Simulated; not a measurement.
**GaAs, response to strain**

Consider GaAs in the zinc blende structure (space group F-43m, No. 216; a = 5.667 Å). Axes: x, y, z lie along the cube axes.

Strains are applied to the cell and any free atomic positions relax; under biaxial strain the out-of-plane vector relaxes too.

All numbers come from r2SCAN (plane waves to 500 eV, PAW, no spin-orbit coupling).

Candidates:
(a) biaxial strain −2.50 %, plane normal [001], relaxed out of plane
(b) biaxial strain −3.00 %, plane normal [001], relaxed out of plane
(c) biaxial strain −2.00 %, plane normal [001], relaxed out of plane
(d) biaxial strain −1.50 %, plane normal [001], relaxed out of plane

Problem. Order them by out-of-plane strain, lowest first.

Solution. (d) biaxial strain −1.50 %, plane normal [001], relaxed out of plane (+1.27 %), (c) biaxial strain −2.00 %, plane normal [001], relaxed out of plane (+1.69 %), (a) biaxial strain −2.50 %, plane normal [001], relaxed out of plane (+2.10 %), (b) biaxial strain −3.00 %, plane normal [001], relaxed out of plane (+2.52 %)

Whether these cells are dynamically stable was not tested.

The program is an electronic-structure code.
